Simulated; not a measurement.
Response to strain and stress in B

Take B in a hypothetical four-atom cell (space group Cmce, No. 64), not boron's ordinary icosahedral form, as the base.

```yaml
crystal:
  lattice:
    - [1.46268, -2.65317, 0.00000]
    - [1.46268, 2.65317, 0.00000]
    - [0.00000, 0.00000, 3.24895]
  atoms:
    - { symbol: B, position: [0.34382, 0.65618, 0.58998] }
    - { symbol: B, position: [0.65618, 0.34382, 0.41002] }
    - { symbol: B, position: [0.84382, 0.15618, 0.91002] }
    - { symbol: B, position: [0.15618, 0.84382, 0.08998] }
```

Cartesian axes are those of the cell as printed.

Atoms relax in every strained cell; under biaxial strain the out-of-plane vector relaxes, under stress the whole cell.

Calculations: Kohn–Sham DFT with the PBEsol functional, run with PAW and 420 eV plane waves, no SOC.

Candidates:
(a) isotropic strain +3.60 %
(b) isotropic strain −0.91 %
(c) uniaxial strain ε_xx = +2.44 %
(d) uniaxial strain ε_zz = −1.02 %

Base values:

The pressure is 0.0 GPa.

Question: Order them by pressure, lowest first.

Answer: (a) isotropic strain +3.60 % (-23.7 GPa), (c) uniaxial strain ε_xx = +2.44 % (-6.0 GPa), (d) uniaxial strain ε_zz = −1.02 % (2.7 GPa), (b) isotropic strain −0.91 % (7.8 GPa)

For a metal this mesh is rough: anisotropic stresses are uncertain by several tenths of a GPa, and small strain energies follow. Relaxations can't break the symmetry they start with, and stability was not tested.
